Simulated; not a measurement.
## Stackings of Mg-slab on WSe2

Shifts are of the upper layer in fractions of its own cell; each row is held in its registry by symmetry or ends near it. The vacuum step is the top level less the bottom one. Sheets (WSe2 trigonal-prismatic (1H); layers strained to one cell).

Values marked by level come from PBE+D3(BJ) (plane waves to 420 eV, PAW); PBE (plane waves to 420 eV, PAW); r2SCAN (plane waves to 500 eV, PAW). Geometries and values that name no level are of the first. Spin–orbit coupling is left out; with elements this heavy it can move edges by tenths of an eV. A dipole correction is on.

```tsv
registry and contact	space group	spacing (Å)	energy over the lowest (meV/Å²)	vacuum step (eV)
antiparallel, shifted by (1/3,2/3), started at 2.9 Å; facing atoms over hollows or bridges	P3m1	2.51	6.1	-0.39
antiparallel, shifted by (2/3,1/3), started at 2.9 Å; facing atoms over hollows or bridges	P3m1	2.43	4.8	-0.36
parallel, no shift, started at 2.9 Å; facing atoms over hollows or bridges	P3m1	2.51	8.3	-0.38
parallel, shifted by (1/3,2/3), started at 2.9 Å; facing Mg atop Se	P3m1	2.77	0.0	-0.27
parallel, shifted by (2/3,1/3), started at 2.9 Å; facing atoms over hollows or bridges	P3m1	2.42	1.4	-0.37
```
